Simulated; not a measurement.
Start of a relaxation of Rh-slab on MoTe2 (a run towards one local minimum of the spacing) (MoTe2 trigonal-prismatic (1H); layers strained to one cell):

```
CELL_PARAMETERS angstrom
      7.00722     0.00000     0.00000
     -3.50361     6.06843     0.00000
      0.00000     0.00000    31.08400
ATOMIC_POSITIONS crystal
  Te 0.33333 0.16667 0.28954
  Te 0.33333 0.66667 0.28954
  Te 0.83333 0.16667 0.28954
  Te 0.83333 0.66667 0.28954
  Mo 0.16667 0.33333 0.34777
  Mo 0.16667 0.83333 0.34777
  Mo 0.66667 0.33333 0.34777
  Mo 0.66667 0.83333 0.34777
  Te 0.33333 0.16667 0.40600
  Te 0.33333 0.66667 0.40600
  Te 0.83333 0.16667 0.40600
  Te 0.83333 0.66667 0.40600
  Rh 0.23810 0.04762 0.49929
  Rh 0.38095 0.47619 0.49929
  Rh 0.52381 0.90476 0.49929
  Rh 0.66667 0.33333 0.49929
  Rh 0.80952 0.76191 0.49929
  Rh 0.95238 0.19048 0.49929
  Rh 0.09524 0.61905 0.49929
  Rh 0.42857 0.28571 0.56969
  Rh 0.57143 0.71429 0.56969
  Rh 0.71429 0.14286 0.56969
  Rh 0.85714 0.57143 0.56969
  Rh 0.00000 0.00000 0.56969
  Rh 0.14286 0.42857 0.56969
  Rh 0.28571 0.85714 0.56969
  Rh 0.47619 0.09524 0.64008
  Rh 0.61905 0.52381 0.64008
  Rh 0.76190 0.95238 0.64008
  Rh 0.90476 0.38095 0.64008
  Rh 0.04762 0.80952 0.64008
  Rh 0.19048 0.23809 0.64008
  Rh 0.33333 0.66667 0.64008
  Rh 0.23810 0.04762 0.71048
  Rh 0.38095 0.47619 0.71048
  Rh 0.52381 0.90476 0.71048
  Rh 0.66667 0.33333 0.71048
  Rh 0.80952 0.76191 0.71048
  Rh 0.95238 0.19048 0.71048
  Rh 0.09524 0.61905 0.71048
```

Level of theory: PBE+D3(BJ) (plane waves to 420 eV, PAW). Spin–orbit coupling is left out; the runs are not spin-polarised. Its k-point mesh 6×6×1, Fermi–Dirac width 0.05 eV. A dipole correction is on.

Held fixed: the whole cell; x and y of atoms 27, 28, 29, 30, 31, 32, 33, 34, 35, 36, 37, 38, 39, 40 are held; free forces relaxed under 0.02 eV/Å.

Problem. What does it relax into, and how much energy is released?

Solution. The energy falls by 1.204 eV, and the end has space group P3, which the start had and the run cannot lower; the largest move of an atom within the cell is 0.421 Å (Te10).

```
CELL_PARAMETERS angstrom
      7.00722     0.00000     0.00000
     -3.50361     6.06843     0.00000
      0.00000     0.00000    31.08400
ATOMIC_POSITIONS crystal
  Te 0.33337 0.16617 0.29980
  Te 0.33333 0.66667 0.29883
  Te 0.83383 0.16720 0.29980
  Te 0.83280 0.66663 0.29980
  Mo 0.16899 0.33740 0.35781
  Mo 0.16841 0.83101 0.35781
  Mo 0.66667 0.33333 0.35849
  Mo 0.66260 0.83159 0.35781
  Te 0.33065 0.16527 0.41551
  Te 0.33333 0.66667 0.41953
  Te 0.83473 0.16538 0.41551
  Te 0.83462 0.66935 0.41551
  Rh 0.23914 0.05003 0.49469
  Rh 0.38118 0.47620 0.49388
  Rh 0.52380 0.90498 0.49388
  Rh 0.66667 0.33333 0.49565
  Rh 0.81089 0.76086 0.49469
  Rh 0.94997 0.18911 0.49469
  Rh 0.09502 0.61882 0.49388
  Rh 0.42957 0.28837 0.56571
  Rh 0.57194 0.71452 0.56561
  Rh 0.71163 0.14120 0.56571
  Rh 0.85880 0.57043 0.56571
  Rh 0.00000 0.00000 0.56525
  Rh 0.14258 0.42806 0.56561
  Rh 0.28548 0.85742 0.56561
  Rh 0.47619 0.09524 0.63590
  Rh 0.61905 0.52381 0.63590
  Rh 0.76190 0.95238 0.63559
  Rh 0.90476 0.38095 0.63590
  Rh 0.04762 0.80952 0.63559
  Rh 0.19048 0.23810 0.63559
  Rh 0.33333 0.66667 0.63611
  Rh 0.23810 0.04762 0.70596
  Rh 0.38095 0.47619 0.70618
  Rh 0.52381 0.90476 0.70618
  Rh 0.66667 0.33333 0.70621
  Rh 0.80952 0.76190 0.70596
  Rh 0.95238 0.19048 0.70596
  Rh 0.09524 0.61905 0.70618
```
